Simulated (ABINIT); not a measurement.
**Short convergence ladders for Hf (P6_3/mmc, 2 atoms in the cell)**

```
Hf
1.0
    1.60298    -2.77643     0.00000
    1.60298     2.77643     0.00000
    0.00000     0.00000     5.07525
Hf
2
Cartesian
  1.60298   0.92548   1.26881
  1.60298  -0.92548   3.80644
```

Base method: PBE, norm-conserving pseudopotentials (PseudoDojo nc-sr-05 PBE standard) (plane waves; ABINIT).

Base settings: pseudos = [Hf.upf]; ecut = 29 Ha; occopt = 3; tsmear = 0.1 eV; ngkpt = 6 6 3; nshiftk = 1; shiftk = 0 0 0; potentials = PseudoDojo nc-sr-05 PBE standard; nband = 17; kptopt = 1.

Core times come from one kind of shared machine, to one figure; runs under 30 s give none.

**Zone-centre phonons against the mesh**

In this ladder: toldfe = default; prtwf = default; prtden = default; istwfk = *1; tolvrs1 = 1e-16; ndtset = 2; prtwf1 = 1; getwfk2 = 1; kptopt2 = 2.

Frequencies are those of the unrelaxed cell, without the LO-TO term of polar crystals.

Only quantities that move along the ladder and can be compared are tabulated.

```tsv
ngkpt	highest zone-centre frequency (cm⁻¹)	core time / last (rough)
3 3 2	108.6	0.04
4 4 2	137.9	0.04
5 5 3	111.0	0.05
7 7 4	104.1	0.2
9 9 5	102.8	0.4
14 14 8	101.2	1
```

State of the highest zone-centre frequency at the end of the ladder: still drifting one way, by 2.9 cm⁻¹ over the last two steps, so the last step is no safe reference.

**The force threshold of a relaxation**

On Hf (P-3m1, 2 atoms in the cell): one atom moved by 0.15 angstrom.

In this ladder: kptopt = 2; toldfe = default; tolvrs = 1e-11; ionmov = 2; ntime = 40.

The mesh stays at the base's, so the ladder's end is converged at best in this setting alone.

Only quantities that move along the ladder and can be compared are tabulated.

```csv
tolmxf,free energy less the last step's (meV/atom),largest force left (eV/Å),relaxation steps,core time / last (rough)
0.00389 Ha/bohr,1.29,0.1313,3,1
0.000972 Ha/bohr,0.08,0.0322,4,0.8
0.000389 Ha/bohr,0.00,0.0008,5,1
9.72e-05 Ha/bohr,0.00,0.0008,5,1
```

Coarsest tolmxf that holds the largest force left within 0.01 eV/Å of the last step, with all finer ones: 0.000389 Ha/bohr; the step before is off by 0.031 eV/Å.

Coarsest tolmxf that holds the free energy within 0.1 meV/atom of the last step, with all finer ones: 0.000972 Ha/bohr; the step before is off by 1.3 meV/atom.

On the base run: the starting cell has typed, rounded lattice constants, without a prior relaxation at this level. Its lattice was rescaled by up to half a per cent. Without a gap this mesh is coarse (it stands for a supercell whose shortest vector is 15 Å).
